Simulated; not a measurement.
Start from MgSe in the rock salt structure (space group Fm-3m, No. 225; a = 5.4722 Å).

The other end (x = 1) is CaSe in the rock salt structure (space group Fm-3m, No. 225): 26.12 Å³/atom, gap 2.52 eV.

Calculations: r2SCAN, no spin-orbit coupling.

Ca replaces a fraction x of Mg; each row is one arrangement (x, atoms in the cell, starting space group or random), fully relaxed.

One change was made to it. Results:

The valence-band top at Γ (three highest levels, from the VBM) changes from 0.00, 0.00, 0.00 eV to 0.00, 0.00, -0.18 eV; the mixing energy amounts to +44 meV/atom; the mean first-shell distances is Mg–Se 2.808 Å (end compound 2.736 Å), Ca–Se 2.856 Å (end compound 2.967 Å); the band gap increases by 0.32 eV (2.48 eV → 2.80 eV).

Task: Name the change that was made.
A) x(Ca) = 0.75, 8 atoms, Pmmm
B) x(Ca) = 0.5, 8 atoms, P4/nmm
C) x(Ca) = 0.333, 6 atoms, I4/mmm

Result: C, x(Ca) = 0.333, 6 atoms, I4/mmm. For comparison, the mixing energy in the other runs: x(Ca) = 0.75, 8 atoms, Pmmm gives +29 meV/atom; x(Ca) = 0.5, 8 atoms, P4/nmm gives +38 meV/atom.

Each cell is one ordered arrangement of few atoms, which overstates ordering effects compared with a random alloy. Whether these cells are dynamically stable was not tested.
